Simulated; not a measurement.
Here is the system:

```yaml
crystal:
  lattice:
    - [2.82637, 0.00000, 0.00000]
    - [0.00000, 2.82637, 0.00000]
    - [0.00000, 0.00000, 3.73856]
  atoms:
    - { symbol: Cu, position: [0.00000, 0.00000, 0.00000] }
    - { symbol: Au, position: [0.50000, 0.50000, 0.50000] }
```

No spin polarisation.

Computed with PBE, PAW, 420 eV (no SOC). Γ-centred 20×20×16 mesh, Fermi–Dirac width 0.1 eV.

Problem. Estimate the band gap.

Solution. Zero.

Problem. What is the computed pressure (mean of the normal stresses, compression positive)?

Solution. 0.8 GPa.

Problem. What space group does the calculation give?

Solution. P4/mmm (No. 123).

The cells carry an imposed strain or load. Whether these cells are dynamically stable was not tested. All final runs are without spin polarisation. The cell was made from CuAu (space group P4/mmm, No. 123) by this change: biaxial strain −1.50 %, plane normal [001], relaxed out of plane.
